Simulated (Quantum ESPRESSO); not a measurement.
Quantum ESPRESSO 7.5, DFT, PBE, plane waves, PseudoDojo 0.5 standard norm-conserving PBE (local tails restored to the Coulomb form): α-quartz SiO2 (Si3O6), 9 atoms. Basis and mesh were picked for this test and aren't claimed converged.

```fortran
&CONTROL
  calculation = 'scf'
  pseudo_dir = './pseudo'
  outdir = './out'
  tprnfor = .true.
  tstress = .false.
/
&SYSTEM
  ibrav = 0
  nat = 9
  ntyp = 2
  ecutwfc = 84.0
  ecutrho = 336.0
  occupations = 'fixed'
/
&ELECTRONS
  conv_thr = 9.000000000000001e-09
/
ATOMIC_SPECIES
Si 28.0850 Si.upf
O 15.9990 O.upf
CELL_PARAMETERS angstrom
  4.916000000000   0.000000000000   0.000000000000
 -2.458000000000   4.257381000000   0.000000000000
  0.000000000000   0.000000000000   5.405000000000
ATOMIC_POSITIONS crystal
Si   0.469700000000   0.000000000000   0.666667000000
Si  -0.000000000000   0.469700000000   0.333333000000
Si   0.530300000000   0.530300000000   0.000000000000
O   0.413500000000   0.266900000000   0.785800000000
O   0.733100000000   0.146600000000   0.452467000000
O   0.853400000000   0.586500000000   0.119133000000
O   0.266900000000   0.413500000000   0.214200000000
O   0.146600000000   0.733100000000   0.547533000000
O   0.586500000000   0.853400000000   0.880867000000
K_POINTS automatic
4 4 3 0 0 0
```

```bash
OMP_NUM_THREADS=1 mpirun -np 16 pw.x -nk 16 -in pw.in
```

The program reports k-points computed: 9, bands: 24, electrons: 48, G-vectors of the density: 79391, FFT grid: 60×60×60, symmetry operations: 6.

It runs on a single node (AMD EPYC (Zen 5), 96 cores on 1 socket, no SMT, 12 L3 cache groups; 94 cores' worth of CPU time may be used).

On 16 ranks this takes 4.7 s. Times are wall-clock medians of two to five runs, from launch to exit, with nothing else on the machine. Unless noted, each process is bound to its own block of adjacent cores. Build: conda-forge: Open MPI 5.0, OpenMP, OpenBLAS 0.3.34 (pthreads), FFTW, ScaLAPACK, ELPA. Other compilers and libraries give other times. Scratch files lie in a memory file system.

Task: Make this run faster without changing its result beyond 1.0 meV/atom in energy, 10 meV/Å in forces (largest component). Keep to 16 cores.

Result: One answer among several that fit: going from -nk 16 to -nk 2, one of the fastest among the values tried that keep the result.

```diff
-OMP_NUM_THREADS=1 mpirun -np 16 pw.x -nk 16 -in pw.in
+OMP_NUM_THREADS=1 mpirun -np 16 pw.x -nk 2 -in pw.in
```

Time: 4.7 s to 2.6 s (1.8× as fast). These two results differ by: energy under 0.001 meV/atom, forces (largest component) 0.040 meV/Å. Others tried: -nk 1 (2.7 s); -nk left out (the program takes 1) (2.7 s); -nk 4 (2.9 s); -nk 8 (3.7 s).
